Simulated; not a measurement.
## GaAs: response to strain

The parent structure is GaAs in the zinc blende structure (space group F-43m, No. 216; a = 5.7456 Å). Axes: x, y, z lie along the cube axes.

Strains are applied to the cell and any free atomic positions relax; under biaxial strain the out-of-plane vector relaxes too.

The values are results of PBE, spin-orbit coupling left out, not measurements.

Candidates:
(a) biaxial strain −0.83 %, plane normal [111], relaxed out of plane
(b) biaxial strain +1.67 %, plane normal [111], relaxed out of plane
(c) biaxial strain +2.50 %, plane normal [111], relaxed out of plane
(d) biaxial strain −2.50 %, plane normal [111], relaxed out of plane

### Question
Order them by out-of-plane strain, highest first.

### Answer
(d) biaxial strain −2.50 %, plane normal [111], relaxed out of plane (+1.08 %), (a) biaxial strain −0.83 %, plane normal [111], relaxed out of plane (+0.34 %), (b) biaxial strain +1.67 %, plane normal [111], relaxed out of plane (-0.67 %), (c) biaxial strain +2.50 %, plane normal [111], relaxed out of plane (-0.98 %)

Whether these cells are dynamically stable was not tested.
